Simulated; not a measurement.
Starting geometry of a relaxation of a model of amorphous Hf₁₈O₃₇Sr, as a machine-learned potential (CHGNet) left it. It is a model cell: composition and starting density were chosen by hand, and all elements were melted together.

```yaml
crystal:
  lattice:
    - [9.01332, 0.00000, 0.00000]
    - [0.00000, 9.01332, 0.00000]
    - [0.00000, 0.00000, 9.01332]
  atoms:
    - { symbol: Hf, position: [0.56090, 0.61637, 0.61322] }
    - { symbol: Hf, position: [0.30543, 0.72698, 0.34347] }
    - { symbol: Hf, position: [0.96056, 0.30578, 0.96850] }
    - { symbol: Hf, position: [0.62217, 0.01039, 0.46321] }
    - { symbol: Hf, position: [0.44698, 0.09737, 0.15750] }
    - { symbol: Hf, position: [0.62161, 0.40560, 0.91619] }
    - { symbol: Hf, position: [0.83451, 0.31672, 0.60790] }
    - { symbol: Hf, position: [0.61590, 0.40929, 0.27431] }
    - { symbol: Hf, position: [0.20687, 0.27444, 0.33774] }
    - { symbol: Hf, position: [0.95315, 0.89750, 0.13790] }
    - { symbol: Hf, position: [0.94650, 0.65099, 0.83533] }
    - { symbol: Hf, position: [0.62192, 0.74683, 0.18828] }
    - { symbol: Hf, position: [0.36252, 0.21097, 0.75259] }
    - { symbol: Hf, position: [0.98947, 0.52935, 0.25519] }
    - { symbol: Hf, position: [0.32317, 0.75899, 0.91456] }
    - { symbol: Hf, position: [0.16284, 0.50784, 0.60242] }
    - { symbol: Hf, position: [0.92595, 0.86019, 0.52006] }
    - { symbol: Hf, position: [0.08327, 0.00152, 0.81362] }
    - { symbol: O, position: [0.06454, 0.77336, 0.30291] }
    - { symbol: O, position: [0.57424, 0.55251, 0.07852] }
    - { symbol: O, position: [0.18146, 0.62078, 0.80578] }
    - { symbol: O, position: [0.51407, 0.61323, 0.35592] }
    - { symbol: O, position: [0.50643, 0.09246, 0.63160] }
    - { symbol: O, position: [0.98960, 0.65662, 0.58050] }
    - { symbol: O, position: [0.30375, 0.97303, 0.83536] }
    - { symbol: O, position: [0.80094, 0.78086, 0.03462] }
    - { symbol: O, position: [0.05983, 0.32258, 0.17663] }
    - { symbol: O, position: [0.77524, 0.25334, 0.82312] }
    - { symbol: O, position: [0.19826, 0.52157, 0.35992] }
    - { symbol: O, position: [0.94435, 0.07713, 0.00591] }
    - { symbol: O, position: [0.15099, 0.21643, 0.85517] }
    - { symbol: O, position: [0.53010, 0.91472, 0.05761] }
    - { symbol: O, position: [0.39958, 0.32705, 0.24312] }
    - { symbol: O, position: [0.75800, 0.34066, 0.09905] }
    - { symbol: O, position: [0.25743, 0.29738, 0.56375] }
    - { symbol: O, position: [0.73814, 0.54838, 0.77373] }
    - { symbol: O, position: [0.48304, 0.21180, 0.95738] }
    - { symbol: O, position: [0.60949, 0.16497, 0.30012] }
    - { symbol: O, position: [0.68289, 0.80642, 0.56179] }
    - { symbol: O, position: [0.81592, 0.09673, 0.55122] }
    - { symbol: O, position: [0.90049, 0.86385, 0.75627] }
    - { symbol: O, position: [0.09115, 0.82714, 0.96933] }
    - { symbol: O, position: [0.33242, 0.70588, 0.12795] }
    - { symbol: O, position: [0.79367, 0.90454, 0.30896] }
    - { symbol: O, position: [0.09962, 0.97687, 0.58829] }
    - { symbol: O, position: [0.78308, 0.58638, 0.28562] }
    - { symbol: O, position: [0.46198, 0.41702, 0.75195] }
    - { symbol: O, position: [0.98066, 0.53689, 0.02788] }
    - { symbol: O, position: [0.66303, 0.41319, 0.50700] }
    - { symbol: O, position: [0.33635, 0.65821, 0.56435] }
    - { symbol: O, position: [0.99127, 0.42364, 0.74979] }
    - { symbol: O, position: [0.47090, 0.89618, 0.33354] }
    - { symbol: O, position: [0.99053, 0.37277, 0.45261] }
    - { symbol: O, position: [0.24024, 0.07536, 0.23493] }
    - { symbol: O, position: [0.50519, 0.72744, 0.80045] }
    - { symbol: Sr, position: [0.66616, 0.96864, 0.83647] }
```

All values below come from PBE, scalar-relativistic without spin-orbit coupling (plane waves to 420 eV, PAW). Sampling: the zone centre alone; Fermi-Dirac width 0.02 eV; no spin polarisation. The cell may change its volume and shape.

Cut-offs for bonds: Hf-Hf 3.34 Å, Hf-O 2.68 Å, Hf-Sr 3.76 Å, O-O 1.58 Å, O-Sr 3.13 Å, Sr-Sr 4.18 Å. Two cations that share two anions don't count as bonded, nor two that share one unless they lie closer than Hf-Hf 3.25 Å, Hf-Sr 3.66 Å, Sr-Sr 4.07 Å.

Task: What does the relaxation do?

Result: The energy falls by 16 meV/atom in 22 steps, and the largest force component goes from 0.33 to 0.021 eV/Å. The calculation finished and met its thresholds. The volume changes by -0.2 %, to 730.4 Å³ (the energy change holds a step of up to some meV/atom where a fresh plane-wave basis is taken at the new cell). Stress components of up to 0.0 GPa stay. Mean coordination at one set of cut-offs (metal atoms count anions alone where O, N, F or Cl are present): Hf 6.33 to 6.33, O 3.35 to 3.32, Sr 10.00 to 9.00.

Task: Which 12 atoms move most, and how (Å, apart from the cell's own change and a common shift)?

Result: 
```tsv
atom	dx	dy	dz
O34	-0.03	0.29	0.46
O46	0.01	0.31	0.29
O40	-0.13	0.22	0.32
Hf14	-0.33	-0.22	0.00
Hf3	0.29	-0.12	-0.15
Hf17	-0.08	-0.30	-0.14
O27	-0.20	-0.26	0.02
O30	0.05	-0.12	-0.28
O28	0.04	0.13	0.25
O53	-0.27	-0.02	-0.01
Hf7	-0.14	0.21	0.10
O54	-0.20	-0.12	-0.12
```
